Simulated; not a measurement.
Terminations of the (111) surface of germanium, measured from the surface 'H on every dangling bond'. Atoms come from or go to: B: alpha boron, C: graphite, Cl: ½ Cl2(g), F: ½ F2(g), Ge: germanium, H: ½ H2(g), P: black phosphorus, Si: silicon. ΔE is the energy of forming the row's surface from that one (negative: more stable at these reservoirs); the vacuum level's shift is aligned on the shared bottom. No zero-point or thermal terms. These are constructed structures in small cells; real faces may alloy, dewet or reconstruct in larger ones, and not all known structures of the face are among them. Slabs of four Ge bilayers with the middle held fixed, Fermi-Dirac smearing of 0.025 eV. Bottom of the slabs: built like the top, H on every dangling bond, free. Relaxed from the named starts with such symmetry as they have, on meshes of like density; in the two rows with Si this symmetry holds all top atoms at one height, and in each of the two rows with C three top Ge atoms, so that they can't buckle against each other, which could lower the energy; energies extrapolated to zero smearing; no spin-orbit coupling, no U. Spin-polarised runs, if any, are marked in brackets, and their order is one that fits the cell; the others ran without spin. Where a second, spin-polarised start was run, the lower counts. A dash marks a value that is undefined for that row (no clear gap, or no work function of a gapped slab) or was not read reliably on its mesh.

Calculation: PBE (plane waves to 420 eV, PAW).

```tsv
surface	atoms added per 1x1	ΔE per 1x1 (eV)	shift of the vacuum level (eV)	work function (eV)
Cl on every dangling bond	+1 Cl, -1 H	-1.39	1.67	–
Si on all surface atoms, no caps	-1 Ge, -1 H, +1 Si	(withheld)	0.28	4.61
C on one of 4 atoms under the surface, no caps (like top atoms buckled by 0.6 Å)	+0.25 C, -0.25 Ge, -1 H	1.23	0.23	–
P on one of 4 atoms under the surface, no caps (like top atoms buckled by 0.9 Å) [spin start, no net moment]	-0.25 Ge, -1 H, +0.25 P	0.49	0.43	4.98
Cl on a one-bond Ge at depth 0.0 Å, H on the other 3 dangling bonds	+0.25 Cl, -0.25 H	-0.38	0.66	–
B on one of 4 atoms under the surface, Cl on every dangling bond [spin start, no net moment]	+0.25 B, +1 Cl, -0.25 Ge, -1 H	-1.12	1.83	–
F on every dangling bond	+1 F, -1 H	-2.96	2.78	–
C on one of 4 surface atoms, no caps	+0.25 C, -0.25 Ge, -1 H	1.30	-0.05	4.29
Si on all atoms bonded under the surface atoms, no caps	-1 Ge, -1 H, +1 Si	(withheld)	0.08	4.48
P on one of 4 surface atoms (three bonds, no cap there), H on every dangling bond elsewhere	-0.25 Ge, -0.25 H, +0.25 P	(withheld)	0.19	–
B on one of 4 surface atoms (three bonds, no cap there), Cl on every dangling bond elsewhere	+0.25 B, +0.75 Cl, -0.25 Ge, -1 H	-0.64	1.64	5.96
H on every dangling bond	none	0.00	0.00	–
```

Question: Fill in the missing entries.

Answer: 
- Si on all surface atoms, no caps, ΔE per 1x1 (eV): 1.05
- Si on all atoms bonded under the surface atoms, no caps, ΔE per 1x1 (eV): 0.83
- P on one of 4 surface atoms (three bonds, no cap there), H on every dangling bond elsewhere, ΔE per 1x1 (eV): 0.02
